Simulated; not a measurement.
# Effect of biaxial strain +1.00 %, plane normal [001], relaxed out of plane on BeS

The parent structure is BeS in the zinc blende structure (space group F-43m, No. 216; a = 4.8686 Å). Axes: x, y, z lie along the cube axes.

It is then changed as follows: biaxial strain +1.00 %, plane normal [001], relaxed out of plane (Cartesian); in-plane vectors clamped, the third vector and the atoms free.

Level of theory: Kohn–Sham DFT with the r2SCAN functional, run with PAW and 500 eV plane waves, no SOC. Settings: 12×12×12 k-points, 0.05 eV Fermi–Dirac smearing.

```tsv
quantity	base	changed	shift
volume per atom	14.43 Å³	14.60 Å³	+0.17 Å³
space group	F-43m (No. 216)	I-4m2 (No. 119)	–
shortest interatomic distance	2.108 Å	2.117 Å	+0.009 Å
energy relative to the base (free energy F)	0 meV/atom	+1.6 meV/atom	+1.6 meV/atom
pressure (mean of the normal stresses, compression positive)	0.0 kbar	-11.5 kbar	-11.5 kbar
band gap	3.59 eV	3.46 eV	-0.13 eV
gap character	–	indirect, Γ → M	–
smallest direct gap	6.22 eV	6.17 eV	-0.058 eV
electron mass	0.79 mₑ along k, 0.29 mₑ across (at X)	0.77 mₑ along k, 0.29 mₑ across (at M)	–
valence-band top at Γ (three highest levels, from the VBM)	0.00, 0.00, 0.00 eV	0.00, -0.09, -0.09 eV	–
out-of-plane strain	–	-0.78 %	–
ratio −ε⊥/ε∥	–	0.78	–
```

Final structure (turned so that z lies along the plane normal):

```
CELL_PARAMETERS angstrom
      3.47706     0.00000     0.00000
      0.00000     3.47706     0.00000
      1.73853    -1.73853     2.41523
ATOMIC_POSITIONS crystal
  Be 0.00000 0.00000 0.00000
  S  0.75000 0.75000 0.50000
```

Effective masses come from finite differences of ±0.01 Å⁻¹. Along k means along the line from Γ to the band edge. Stability against distortions was not tested. k-point labels follow each cell's own Brillouin zone.
